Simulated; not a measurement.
Base system: BaO in the rock salt structure (space group Fm-3m, No. 225).

BaO has the cubic space group Fm-3m (No. 225), the rock salt structure, Pearson symbol cF8. Cell: a = b = c = 5.5736 Å, α = β = γ = 90.00°. Ba on 4a has 6 O at 2.787 Å (octahedral). O on 4b sees 6 Ba at 2.787 Å (octahedral). (Neighbours: up to the widest gap in distance over summed covalent radii, below 1.35, at either atom; cation-cation and far metal-metal contacts left out.)
(The calculation used a cell of 2 atoms; values per cell refer to that cell.)

Levels (PAW): PBE (420 eV, no spin-orbit coupling); r2SCAN (500 eV, no spin-orbit coupling).

Its gap is 2.10 eV with PBE and 2.43 eV with r2SCAN.

One thing is altered: a hydrostatic pressure of 30 GPa.

With PBE the gap becomes 0.96 eV.

Q: If the r2SCAN correction stayed the same, what would the r2SCAN gap be, and what does the r2SCAN run give?

A: A rigid correction of +0.33 eV gives 1.29 eV. The r2SCAN run gives 1.28 eV, so the two effects roughly add.

Single points use the geometry relaxed with PBE. Load acts through the strain it causes; cell and atoms are relaxed under it. Whether these cells are dynamically stable was not tested. Competing high-pressure phases were not computed.
